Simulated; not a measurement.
## AlGeO₃ (model structure, started from the PbTiO3 type, P4mm, No. 99, 5 atoms in the cell)

Level of theory: r²SCAN+rVV10 (plane waves, PAW).

Run with plane-wave cutoff 560 eV, 16×16×14 k mesh (along the axes of the cell as run), Fermi–Dirac smearing 0.05 eV, scalar-relativistic PAW data made under PBE.

Cell (relaxed at this level):

```cif
data_AlGeO3
_chemical_formula_sum 'Al1 Ge1 O3'
_space_group_name_H-M_alt 'P4mm'
_space_group_IT_number 99
_space_group_name_Hall 'P 4 -2'
_cell_length_a 3.44184
_cell_length_b 3.44184
_cell_length_c 4.47807
_cell_angle_alpha 90.000
_cell_angle_beta 90.000
_cell_angle_gamma 90.000
loop_
_atom_site_label
_atom_site_type_symbol
_atom_site_symmetry_multiplicity
_atom_site_Wyckoff_symbol
_atom_site_fract_x
_atom_site_fract_y
_atom_site_fract_z
_atom_site_occupancy
Al1 Al 1 b 0.50000 0.50000 0.59661 1
Ge1 Ge 1 a 0.00000 0.00000 0.20575 1
O1 O 2 c 0.00000 0.50000 0.45082 1
O2 O 1 b 0.50000 0.50000 0.98620 1
```

For AlGeO₃ (model structure, started from the PbTiO3 type, P4mm, No. 99, 5 atoms in the cell), the band gap is zero (no gap).

Note: the relaxation could raise the start's symmetry but not lower it, so the cell can be a saddle point.

Spin–orbit coupling is not included.

Static lattice: no zero-point or thermal effects.

The result took around 21 core-minutes (rough).

A model structure was made by putting elements into a prototype or built by hand; it is no filed structure, need not be a known phase, and can be a saddle point held by its symmetry.
